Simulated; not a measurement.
Crystal: VBiO$_{4}$ (I4_1/a, 12 atoms a cell, 12.8 Å³ an atom, -2 GPa at this level); planes indexed in a C-centred monoclinic cell, with b along the fourfold axis, a along a diagonal of the tetragonal cell's square base and c along an edge of that base.

Method: r2SCAN (plane waves, PAW).

The gap is the functional's own, uncorrected, and κ follows it; spin-orbit coupling is left out. Mid-gap values are interpolated between the computed energies.

```json
[
 {"plane": "(010)", "area of the cell (Å²)": "26.4", "mid-gap κ (1/Å)": "0.39", "largest κ in the gap (1/Å)": "0.39"},
 {"plane": "(110)", "area of the cell (Å²)": "32.7", "mid-gap κ (1/Å)": "?", "largest κ in the gap (1/Å)": "?"},
 {"plane": "(001)", "area of the cell (Å²)": "42.4", "mid-gap κ (1/Å)": "?", "largest κ in the gap (1/Å)": "?"}
]
```

### Question
The slowest decay depends on the direction. Supply the withheld values.

### Answer

- (110), mid-gap κ (1/Å): 0.28
- (110), largest κ in the gap (1/Å): 0.28
- (001), mid-gap κ (1/Å): 0.31
- (001), largest κ in the gap (1/Å): 0.31
